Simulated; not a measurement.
# Cl on the unreconstructed (001) surface of TiAl3 (top plane 2 Al), one in a 1x1 cell, started at the site 'top Al'

Calculation: PBE (plane waves to 420 eV, PAW).

Model: 11-atom slab, 8.4 Å thick at the start under the adsorbate (thin: gaps and levels are the slab's own), 8x8x1 mesh, Fermi-Dirac 0.1 eV, dipole correction, 4 atoms held, the rest relaxed; start symmetry kept, larger cells not searched; no spin, no spin-orbit, no U, no dispersion correction.

```
Quantity                                                                                          Result
--------------------------------------------------------------  ----------------------------------------
adsorption energy against ½ Cl2(g)                                                              -1.96 eV
work function of the top face                                                                    5.90 eV
change of the work function                                                                      1.64 eV
shift of the top vacuum level against the same slab when clean                                   1.66 eV
energy released by relaxation                                                                    0.12 eV
height of the binding atom over the mean height of the two top Al atoms                          2.280 Å
nearest host atoms of the binding atom                          Al at 2.17 Å, Al at 3.62 Å, Ti at 4.67 Å
host atoms bonded to the adsorbate at the end                                                         Al
largest move of a host atom                                                                       0.16 Å
cost                                                                       very roughly 110 core-seconds
```

Negative values mean binding.
